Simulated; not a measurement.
Step 2 of the relaxation of Li on the Cu site in chalcopyrite CuGaSe2, charge 0: positions (Å) and forces (eV/Å). Computed with PBE, PAW (plane waves to 420 eV). 2×2×2 shifted k-points, no spin polarisation. The relaxation began from host sites, with small random moves.

```
64
Lattice="11.3397 0.0000 0.0000 0.0000 11.3397 0.0000 0.0000 0.0000 11.2672" Properties=species:S:1:pos:R:3:forces:R:3 pbc="T T T"
Li    -0.0002    -0.0049     0.0085   -0.0168    0.0206   -0.0141
Cu     0.0534     2.8218     2.8009   -0.1902    0.0877    0.0971
Cu     2.8409    -0.0120     8.4990   -0.0256    0.0063   -0.1348
Cu     2.8290     2.8359     5.6457    0.0018    0.0065   -0.0199
Ga     0.0060     0.0040     5.6215   -0.0471    0.0082    0.0352
Ga    -0.0080     2.8455     8.4199    0.0097    0.0014    0.0843
Ga     2.8545     0.0112     2.8417   -0.0377   -0.0430   -0.0654
Ga     2.8412     2.8516    -0.0050    0.0396   -0.0011    0.0509
Se     1.4321     1.4523     1.4404    0.1250   -0.1109   -0.0695
Se     1.4167     4.2264     4.2305    0.0437   -0.0077    0.0098
Se     1.4126     4.2856     9.8561   -0.0343    0.0061   -0.0269
Se     1.4537     1.4106     7.0448    0.0235   -0.0297    0.0437
Se     4.2160     4.2584     7.0444   -0.0173    0.0004   -0.0094
Se     4.2519     1.3842     9.8623    0.0305    0.0462    0.0252
Se     4.2590     1.4561     4.2377    0.0189    0.0011    0.0701
Se     4.2914     4.2640     1.4098    0.0160   -0.0003   -0.0342
Cu    -0.0026     5.6640     0.0031    0.0011    0.0010    0.0095
Cu    -0.0029     8.5190     2.7812   -0.0286   -0.0415    0.1162
Cu     2.8252     5.6659     8.4541    0.0090    0.0122   -0.0054
Cu     2.8219     8.5126     5.6306    0.0218   -0.0253    0.0170
Ga     0.0055     5.6805     5.6293   -0.0458   -0.0060    0.0281
Ga    -0.0264     8.5030     8.4316    0.1058   -0.0534    0.0448
Ga     2.8396     5.6725     2.8176   -0.0365   -0.0019    0.0146
Ga     2.8433     8.4976     0.0106   -0.0182   -0.0310   -0.0425
Se     1.3785     7.0871     1.4133    0.0385   -0.0258   -0.0363
Se     1.4134     9.8851     4.2219    0.0120    0.0209   -0.0629
Se     1.4355     9.8991     9.8343   -0.0061   -0.0031    0.0054
Se     1.4496     7.0910     7.0469   -0.0358   -0.0130   -0.0415
Se     4.2146     9.9172     7.0438   -0.0318    0.0568    0.0151
Se     4.2462     7.0539     9.8536    0.0419   -0.0278    0.0523
Se     4.2495     7.1247     4.2290   -0.0043    0.0221    0.0002
Se     4.2897     9.9234     1.4132   -0.0056    0.0135    0.0241
Cu     5.6691     0.0017     0.0050    0.0075   -0.0124   -0.0140
Cu     5.6614     2.8403     2.8292    0.0069    0.0151   -0.0259
Cu     8.5189     0.0015     8.4088   -0.0694    0.0325    0.1140
Cu     8.5166     2.8388     5.6332   -0.0285    0.0003   -0.0021
Ga     5.6702    -0.0058     5.6491   -0.0102    0.0076   -0.0388
Ga     5.6648     2.8427     8.4516    0.0143   -0.0369   -0.0033
Ga     8.4723     0.0131     2.8254    0.0994   -0.0377    0.0286
Ga     8.4951     2.8491    -0.0069   -0.0051   -0.0145    0.0114
Se     7.0403     1.4253     1.4123   -0.0049    0.0577   -0.0526
Se     7.0853     4.2200     4.2299    0.0045   -0.0034   -0.0032
Se     7.0782     4.2956     9.8597   -0.0342    0.0325    0.0206
Se     7.1163     1.4256     7.0360   -0.0052    0.0126    0.0060
Se     9.8797     4.2670     7.0399    0.0568    0.0206   -0.0702
Se     9.8894     1.4308     9.8218   -0.0036    0.0047   -0.0152
Se     9.9226     1.4595     4.2236    0.0254   -0.0126   -0.0731
Se     9.9549     4.2477     1.4141    0.0251   -0.0292    0.0029
Cu     5.6724     5.6929     0.0048   -0.0148   -0.0263   -0.0139
Cu     5.6730     8.5088     2.8271   -0.0199   -0.0083   -0.0170
Cu     8.4976     5.6696     8.4470   -0.0075    0.0208    0.0257
Cu     8.4960     8.4977     5.6277    0.0177   -0.0031    0.0106
Ga     5.6675     5.6740     5.6330    0.0065   -0.0011    0.0151
Ga     5.6641     8.5096     8.4561    0.0153   -0.0118   -0.0148
Ga     8.5034     5.6661     2.8170   -0.0005    0.0130    0.0014
Ga     8.4905     8.4954    -0.0118   -0.0166    0.0118    0.0405
Se     7.0513     7.0920     1.4157   -0.0186   -0.0330   -0.0223
Se     7.0840     9.8869     4.2314   -0.0480    0.0440    0.0412
Se     7.0863     9.9646     9.8501    0.0300    0.0088   -0.0048
Se     7.1163     7.0913     7.0440   -0.0089   -0.0032    0.0095
Se     9.8792     9.9250     7.0307    0.0410   -0.0168   -0.0829
Se     9.9222     7.0468     9.8586   -0.0393    0.0009   -0.0030
Se     9.9163     7.1187     4.2250    0.0694    0.0424   -0.0374
Se     9.8927     9.8966     1.4387   -0.0412    0.0352   -0.0135
```

The cell's energy here lies 0.025 eV above the relaxed end, reached after 5 steps.
